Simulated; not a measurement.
TiO$_{2}$ under load (space group I4_1/amd), PBEsol, rigid bands. Condition of this run: uniaxial stress zz = -3 GPa (compression positive) (the target of the relaxation). Band gap 2.25 eV, N_c = 2.26e19 cm⁻³ and N_v = 2.56e20 cm⁻³ at 300 K, conductivity masses along z (a = (-1.87, 1.87, 4.92) Å; b = (1.87, -1.87, 4.92) Å; c = (1.87, 1.87, -4.92) Å) of 4.49 mₑ (electrons) and 1.17 mₑ (holes). Take k_BT = 0.02585 eV.

**Question.** What built-in voltage has an abrupt junction with N_A = 1e16 and N_D = 1e17 cm⁻³, all dopants ionised?

**Answer.** V_bi = E_g/e − (k_BT/e) ln(N_c N_v/(N_A N_D)) = 2.25 − 0.02585 × 15.57 = 1.85 V, for the computed gap.

**Question.** Find the intrinsic carrier density and the intrinsic Fermi level.

**Answer.** n_i = √(N_c N_v) exp(−E_g/2k_BT) = 7.61e19 × exp(−43.52) = 9.6e0 cm⁻³. The level lies (k_BT/2) ln(N_v/N_c) = 31 meV from mid-gap (positive towards the conduction band). Each 0.1 eV added to the gap lowers n_i by a factor of 6.9.

**Question.** What thermal injection velocity √(2k_BT/πm) limits a ballistic channel along the direction named?

**Answer.** 2.54e6 cm/s for electrons and 4.97e6 cm/s for holes, a ratio of √(m_h/m_e) = 0.510, for dilute carriers.

Rigid bands with the computed gap; masses take one relaxation time for all states. Spin-orbit coupling is left out; where it splits the top of the valence band, N_v and the p-type Seebeck coefficient come out somewhat high without it.
